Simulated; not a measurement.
Defect: Sc-vacancy pair (Sc on one host Ti site, one O site vacant) in tetragonal SrTiO3, charge state +1. Method: PBE, PAW (plane waves to 420 eV).

80-site cell at the relaxed PBE lattice, one k-point at (0.250, 0.250, 0.250), smearing 0.01 eV, spin-restricted, no finite-size correction. Static, classical nuclei. The charge state is imposed; whether it is stable for some Fermi level was not computed. Forms of the defect that were not tried may lie lower. The start lies 0.23 eV above the lowest site run (PBE).

Barriers: single points on a 2×2×2 k-point mesh shifted by half a step at the bands' geometries.

Relaxed starting cell (atoms counted from 1):

```yaml
crystal:
  lattice:
    - [11.11060, 0.00000, 0.00000]
    - [0.00000, 11.11060, 0.00000]
    - [0.00000, 0.00000, 7.89363]
  atoms:
    - { symbol: Sr, position: [0.25239, 0.00311, 0.26163] }
    - { symbol: Sr, position: [0.24825, 0.49735, 0.25565] }
    - { symbol: Sr, position: [0.74662, 0.99710, 0.25728] }
    - { symbol: Sr, position: [0.74763, 0.49954, 0.25508] }
    - { symbol: Sr, position: [0.99906, 0.25215, 0.25693] }
    - { symbol: Sr, position: [0.99379, 0.74367, 0.25915] }
    - { symbol: Sr, position: [0.49788, 0.24894, 0.25843] }
    - { symbol: Sr, position: [0.50181, 0.74858, 0.25860] }
    - { symbol: Sc, position: [0.99453, 0.00873, 0.99948] }
    - { symbol: Ti, position: [0.99240, 0.49902, 0.00559] }
    - { symbol: Ti, position: [0.49441, 0.00100, 0.00692] }
    - { symbol: Ti, position: [0.50412, 0.49232, 0.00797] }
    - { symbol: Ti, position: [0.24895, 0.24977, 0.00667] }
    - { symbol: Ti, position: [0.26296, 0.73956, 0.00251] }
    - { symbol: Ti, position: [0.74710, 0.24511, 0.00872] }
    - { symbol: Ti, position: [0.74692, 0.75004, 0.00684] }
    - { symbol: O, position: [0.25281, 0.25297, 0.24761] }
    - { symbol: O, position: [0.24558, 0.75872, 0.24146] }
    - { symbol: O, position: [0.75289, 0.24905, 0.24731] }
    - { symbol: O, position: [0.74839, 0.74840, 0.24812] }
    - { symbol: O, position: [0.01211, 0.98777, 0.25372] }
    - { symbol: O, position: [0.00260, 0.50142, 0.24714] }
    - { symbol: O, position: [0.50100, 0.99958, 0.24642] }
    - { symbol: O, position: [0.49946, 0.50082, 0.24722] }
    - { symbol: O, position: [0.11833, 0.36861, 0.99706] }
    - { symbol: O, position: [0.61468, 0.36333, 0.99981] }
    - { symbol: O, position: [0.61220, 0.86321, 0.99713] }
    - { symbol: O, position: [0.15041, 0.11048, 0.99895] }
    - { symbol: O, position: [0.12664, 0.63600, 0.99657] }
    - { symbol: O, position: [0.64048, 0.11219, 0.99884] }
    - { symbol: O, position: [0.63264, 0.61338, 0.99778] }
    - { symbol: O, position: [0.36582, 0.38950, 0.99670] }
    - { symbol: O, position: [0.35280, 0.89448, 0.99758] }
    - { symbol: O, position: [0.86586, 0.38716, 0.99894] }
    - { symbol: O, position: [0.86870, 0.87394, 0.99727] }
    - { symbol: O, position: [0.39469, 0.14167, 0.99783] }
    - { symbol: O, position: [0.38602, 0.63729, 0.99751] }
    - { symbol: O, position: [0.88732, 0.14468, 0.99329] }
    - { symbol: O, position: [0.87992, 0.62977, 0.99608] }
    - { symbol: Sr, position: [0.99863, 0.25391, 0.74806] }
    - { symbol: Sr, position: [0.99198, 0.74317, 0.74571] }
    - { symbol: Sr, position: [0.49802, 0.24982, 0.75102] }
    - { symbol: Sr, position: [0.50266, 0.74803, 0.74890] }
    - { symbol: Sr, position: [0.25283, 0.00465, 0.74177] }
    - { symbol: Sr, position: [0.24684, 0.49689, 0.75191] }
    - { symbol: Sr, position: [0.74585, 0.99647, 0.75084] }
    - { symbol: Sr, position: [0.74688, 0.49930, 0.75409] }
    - { symbol: Ti, position: [0.24711, 0.24926, 0.50629] }
    - { symbol: Ti, position: [0.24336, 0.75271, 0.50539] }
    - { symbol: Ti, position: [0.74508, 0.24991, 0.50830] }
    - { symbol: Ti, position: [0.74663, 0.74725, 0.50614] }
    - { symbol: Ti, position: [0.99718, 0.99633, 0.50103] }
    - { symbol: Ti, position: [0.99771, 0.49702, 0.50524] }
    - { symbol: Ti, position: [0.49835, 0.99702, 0.50708] }
    - { symbol: Ti, position: [0.49456, 0.49981, 0.50740] }
    - { symbol: O, position: [0.01637, 0.98389, 0.74535] }
    - { symbol: O, position: [0.00236, 0.49982, 0.74683] }
    - { symbol: O, position: [0.50218, 0.00036, 0.74755] }
    - { symbol: O, position: [0.50117, 0.50028, 0.74711] }
    - { symbol: O, position: [0.25237, 0.25260, 0.74671] }
    - { symbol: O, position: [0.24451, 0.76005, 0.75396] }
    - { symbol: O, position: [0.74952, 0.25251, 0.74682] }
    - { symbol: O, position: [0.74731, 0.74841, 0.74599] }
    - { symbol: O, position: [0.37071, 0.11908, 0.49721] }
    - { symbol: O, position: [0.36810, 0.61943, 0.49867] }
    - { symbol: O, position: [0.87203, 0.11518, 0.50195] }
    - { symbol: O, position: [0.86921, 0.61752, 0.49749] }
    - { symbol: O, position: [0.38465, 0.36888, 0.49827] }
    - { symbol: O, position: [0.38708, 0.86748, 0.49927] }
    - { symbol: O, position: [0.88649, 0.36691, 0.49726] }
    - { symbol: O, position: [0.88445, 0.86527, 0.49937] }
    - { symbol: O, position: [0.11977, 0.13574, 0.49919] }
    - { symbol: O, position: [0.11874, 0.63518, 0.49912] }
    - { symbol: O, position: [0.62075, 0.13250, 0.49723] }
    - { symbol: O, position: [0.61791, 0.63331, 0.49727] }
    - { symbol: O, position: [0.13553, 0.38544, 0.49680] }
    - { symbol: O, position: [0.14062, 0.88412, 0.49619] }
    - { symbol: O, position: [0.63543, 0.38315, 0.49521] }
    - { symbol: O, position: [0.63554, 0.88400, 0.49680] }
```
Cell charge +1.

End state 1 differs by these moves (Å; atoms that move under 0.15 Å are left out):

```csv
atom,element,Δx,Δy,Δz
9,Sc,0.09,-0.13,0.01
11,Ti,0.16,0.11,-0.05
14,Ti,-0.31,-0.03,0.00
17,O,-0.11,-0.13,-0.01
18,O,0.01,-0.22,0.01
19,O,-0.18,-0.16,-0.01
20,O,-0.13,-0.13,-0.01
21,O,-0.08,0.22,0.03
25,O,0.14,0.21,0.01
26,O,0.13,0.15,0.01
28,O,-0.38,0.37,-0.16
29,O,-0.17,-0.01,-0.17
30,O,-0.26,0.17,-0.19
31,O,-0.12,0.09,-0.15
32,O,0.13,-0.19,0.12
33,O,-2.11,-0.04,0.05
34,O,0.15,-0.23,0.17
35,O,0.05,-0.15,0.15
36,O,-0.35,-0.35,-0.04
38,O,-0.31,-0.28,-0.02
39,O,-0.16,-0.17,-0.01
56,O,-0.26,-0.02,-0.03
57,O,-0.17,-0.15,0.00
58,O,-0.25,-0.24,0.03
59,O,-0.12,-0.13,-0.01
61,O,0.20,0.02,-0.03
68,O,-0.16,0.06,-0.13
69,O,-0.20,0.07,-0.16
70,O,-0.19,0.06,-0.17
71,O,-0.18,0.08,-0.15
72,O,0.05,-0.15,0.13
73,O,0.06,-0.17,0.15
74,O,0.00,-0.18,0.16
75,O,0.07,-0.16,0.13
76,O,-0.18,-0.17,-0.03
77,O,-0.22,-0.19,-0.02
78,O,-0.19,-0.17,-0.02
79,O,-0.19,-0.16,-0.03
```

Problem. Estimate the forward and backward barriers to end state 1 that PBE, PAW returns for this input.

Solution. forward 0.28 eV, backward 0.47 eV; at the saddle point atom 33 has neighbours Ti at 1.80 Å. The saddle point's order was not checked.

End state 2 differs by these moves (Å; atoms that move under 0.15 Å are left out):

| atom | element | Δx | Δy | Δz |
|---|---|---|---|---|
| 9 | Sc | 0.06 | -0.15 | 0.00 |
| 10 | Ti | -0.07 | -0.11 | -0.10 |
| 11 | Ti | 0.12 | 0.00 | -0.13 |
| 14 | Ti | -0.04 | 0.27 | -0.08 |
| 19 | O | 0.06 | 0.15 | 0.04 |
| 21 | O | -0.20 | 0.07 | 0.04 |
| 25 | O | 0.05 | 0.17 | 0.08 |
| 28 | O | -0.11 | 0.11 | 0.14 |
| 29 | O | -0.24 | 2.20 | 0.07 |
| 30 | O | -0.06 | 0.02 | 0.16 |
| 31 | O | -0.05 | 0.05 | 0.14 |
| 35 | O | -0.21 | 0.14 | -0.07 |
| 37 | O | -0.23 | -0.12 | 0.05 |
| 39 | O | 0.11 | 0.10 | 0.07 |
| 50 | Ti | 0.02 | -0.03 | -0.15 |
| 56 | O | -0.06 | 0.25 | -0.02 |
| 57 | O | 0.15 | 0.20 | 0.11 |
| 61 | O | -0.05 | -0.24 | 0.01 |
| 69 | O | -0.07 | 0.04 | 0.13 |
| 70 | O | -0.02 | 0.09 | 0.15 |

Problem. Predict the forward and backward barriers to end state 2 from PBE, PAW.

Solution. forward 0.31 eV, backward 0.51 eV; at the saddle point atom 29 has neighbours Ti at 1.80 Å. The saddle point's order was not checked.

End state 3 differs by these moves (Å; atoms that move under 0.15 Å are left out):

| atom | element | Δx | Δy | Δz |
|---|---|---|---|---|
| 9 | Sc | 0.11 | -0.18 | -0.02 |
| 11 | Ti | 0.10 | 0.00 | -0.12 |
| 12 | Ti | -0.04 | 0.05 | -0.14 |
| 14 | Ti | -0.12 | 0.15 | 0.11 |
| 19 | O | -0.05 | 0.15 | 0.04 |
| 21 | O | 0.02 | -0.19 | 0.04 |
| 23 | O | -0.14 | -0.17 | 0.09 |
| 24 | O | -0.23 | 0.07 | 0.05 |
| 28 | O | -0.18 | 0.14 | 0.12 |
| 29 | O | -0.03 | -0.14 | 0.11 |
| 30 | O | -0.17 | 0.10 | 0.18 |
| 31 | O | -0.17 | 0.12 | 0.14 |
| 33 | O | 0.19 | -0.21 | -0.12 |
| 34 | O | 0.05 | -0.14 | -0.05 |
| 36 | O | -0.17 | -0.14 | 0.11 |
| 37 | O | -0.26 | -0.04 | -0.30 |
| 38 | O | -0.17 | -0.19 | 0.21 |
| 39 | O | -0.11 | -0.11 | 0.13 |
| 49 | Ti | 0.08 | -0.01 | -0.16 |
| 50 | Ti | 0.11 | -0.03 | -0.16 |
| 56 | O | -0.30 | 0.37 | -0.05 |
| 61 | O | -1.24 | 1.08 | 1.44 |
| 62 | O | -0.07 | -0.15 | 0.04 |
| 63 | O | -0.05 | -0.14 | 0.05 |
| 65 | O | -0.07 | 0.09 | 0.26 |
| 66 | O | -0.02 | 0.06 | -0.19 |
| 68 | O | -0.14 | 0.06 | 0.11 |
| 69 | O | -0.20 | 0.02 | 0.27 |
| 70 | O | -0.13 | 0.04 | 0.14 |
| 71 | O | -0.12 | 0.03 | 0.09 |
| 72 | O | 0.05 | -0.14 | -0.08 |
| 76 | O | -0.14 | -0.13 | 0.09 |
| 77 | O | -0.14 | -0.18 | 0.35 |
| 78 | O | -0.16 | -0.06 | 0.01 |
| 79 | O | -0.14 | -0.10 | 0.11 |

Problem. What is the computed forward and backward barriers to end state 3 (PBE, PAW)?

Solution. forward 0.40 eV, backward 0.43 eV; at the saddle point atom 61 has neighbours Ti at 1.78 Å. The saddle point's order was not checked.
